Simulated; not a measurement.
Functionals compared on OH on the (111) surface of silicon (2x2 Si adatom at T4; a constructed slab, bottom: 4 F on 4 bottom sites), one in a cell of 52 Å², started at the site 'top Si #2', in the program (plane waves, PAW). The structure was relaxed with PBE; the other rows are single points on it, each with its references at the same level. Cutoff 420 eV (500 eV for r2SCAN).

Model: 39-atom slab, 13.0 Å thick at the start with caps and adatoms under the adsorbate (thin: gaps and levels are the slab's own), 3x3x1 mesh, Fermi-Dirac 0.01 eV, dipole correction, 20 atoms held, the rest relaxed; no symmetry held; spin-polarised, ending with about 1.0 μB a cell; orders that need a larger cell were not tried, no spin-orbit, no U, no dispersion correction. At the end it is bonded to Si. In PBE it is, or lies within 0.03 eV of, the lowest of the starts that converged. These notes are the PBE run's. r2SCAN: The program's check for a lower electronic state was not made. Adsorption energies are against H2O(g) − ½ H2(g). A negative adsorption energy means that the adsorbate is more stable on the surface than in its reference.

| functional | adsorption energy (eV) | gap of the slab on its k-mesh (eV) | highest filled level below the top vacuum level (eV) | magnetic moment of the cell (μB) |
|---|---|---|---|---|
| PBE | -1.26 | 0.25 | 4.33 | 1.00 |
| RPBE | ___ | ___ | ___ | 1.00 |
| r2SCAN | -1.55 | 0.45 | 4.51 | 1.00 |

Some entries are withheld; supply them.


- RPBE, adsorption energy (eV): -1.18
- RPBE, gap of the slab on its k-mesh (eV): 0.29
- RPBE, highest filled level below the top vacuum level (eV): 4.28

The program is a first-principles code.
